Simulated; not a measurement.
End structure of the (211) surface of fcc La in its 1x1 cell, outermost plane spacing 1.08 Å in the ideal cut:

```yaml
crystal:
  lattice:
    - [3.73718, 0.00000, 0.00000]
    - [0.00000, 9.15418, 0.00000]
    - [0.00000, 0.00000, 26.00000]
  atoms:
    - { symbol: La, position: [0.50000, 0.33351, 0.32195] }
    - { symbol: La, position: [0.00000, 0.65890, 0.35456] }
    - { symbol: La, position: [0.50000, 0.00212, 0.40133] }
    - { symbol: La, position: [0.00000, 0.33467, 0.43838] }
    - { symbol: La, position: [0.50000, 0.66466, 0.47480] }
    - { symbol: La, position: [0.00000, 0.00201, 0.52520] }
    - { symbol: La, position: [0.50000, 0.33200, 0.56162] }
    - { symbol: La, position: [0.00000, 0.66455, 0.59867] }
    - { symbol: La, position: [0.50000, 0.00776, 0.64544] }
    - { symbol: La, position: [0.00000, 0.33316, 0.67805] }
```

Model: 10-atom slab, 9.7 Å thick at the start (thin: gaps and levels are the slab's own), 10x4x1 mesh, Fermi-Dirac 0.1 eV, dipole correction, single point; on the structure that PBE left under its start's symmetry; no spin, no spin-orbit, no U.

Task: Give the surface energy (mean of both faces) at the level the program with r2SCAN, at the PBE geometry.

Result: 0.82 J/m²

Task: Estimate the work function of the top face that r2SCAN, at the PBE geometry returns for this input.

Result: 3.02 eV
